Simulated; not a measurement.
Consider PbTiO3 in the cubic perovskite structure (space group Pm-3m, No. 221; a = 3.966 Å). Axes: x, y, z lie along the cube axes.

Perturbation: the cell is stretched by 2.62 % along x with no lateral relaxation, atoms relaxed at fixed cell.

Levels (PAW): PBE (420 eV, spin-orbit coupling left out); HSE06 (420 eV, no SOC).

The geometry is relaxed with PBE.

```
Item           Result
------------  -------
PBE band gap  1.62 eV
```

Problem. How does going to HSE06 change the band gap?

Solution. The band gap rises by 1.11 eV to 2.73 eV.

Single points use the geometry relaxed with PBE. HSE06 gaps are upper bounds (no full band path). With Pb present, leaving out spin-orbit coupling can change the band edges. The cells carry an imposed strain or load. Stability against distortions was not tested. All final runs are without spin polarisation. Many cubic perovskites are stable only at high temperature; tilts and polar distortions were not tested. This is not the structure that PbTiO3 has at room temperature and ambient pressure.
